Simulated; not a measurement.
Ti3Al: response to strain

Take Ti3Al (space group P6_3/mmc, No. 194) as the base.

```
Ti3Al
1.0
    5.75530     0.00000     0.00000
   -2.87765     4.98424     0.00000
    0.00000     0.00000     4.65460
Ti Al
6 2
Direct
  0.83025   0.66050   0.25000
  0.16975   0.83025   0.75000
  0.33950   0.16975   0.25000
  0.16975   0.33950   0.75000
  0.83025   0.16975   0.25000
  0.66050   0.83025   0.75000
  0.33333   0.66667   0.25000
  0.66667   0.33333   0.75000
```

Cartesian axes are those of the cell as printed.

Strains are applied to the cell and any free atomic positions relax; under biaxial strain the out-of-plane vector relaxes too.

Calculations: PBE, scalar-relativistic without spin-orbit coupling, earlier PAW set.

Notes on the quantities. pressure: mean of the normal stresses, compression positive; energy relative to the base: free energy F.

| change | pressure | volume per atom | energy relative to the base |
|---|---|---|---|
| base | 0.0 GPa | 16.69 Å³ | 0 meV/atom |
| biaxial strain −4.25 %, plane normal [001], relaxed out of plane | 8.4 GPa | 15.64 Å³ | +51 meV/atom |
| biaxial strain −2.05 %, plane normal [001], relaxed out of plane | 3.6 GPa | 16.19 Å³ | +11 meV/atom |
| biaxial strain +1.34 %, plane normal [001], relaxed out of plane | -2.0 GPa | 17.01 Å³ | +4.2 meV/atom |
| isotropic strain −3.43 % | 14.6 GPa | 15.03 Å³ | +70 meV/atom |
| uniaxial strain ε_xx = +0.68 % | [?] | 16.80 Å³ | [?] |
| uniaxial strain ε_yy = −1.31 % | 1.5 GPa | 16.47 Å³ | +1.7 meV/atom |
| tensor shear ε_xy = +1.30 % | 0.0 GPa | 16.69 Å³ | +1.8 meV/atom |

Problem. What belongs in the blanks?

Solution. 
- uniaxial strain ε_xx = +0.68 %, pressure: -0.7 GPa
- uniaxial strain ε_xx = +0.68 %, energy relative to the base: +0.4 meV/atom

No phonon test of stability was made. All final runs are without spin polarisation.
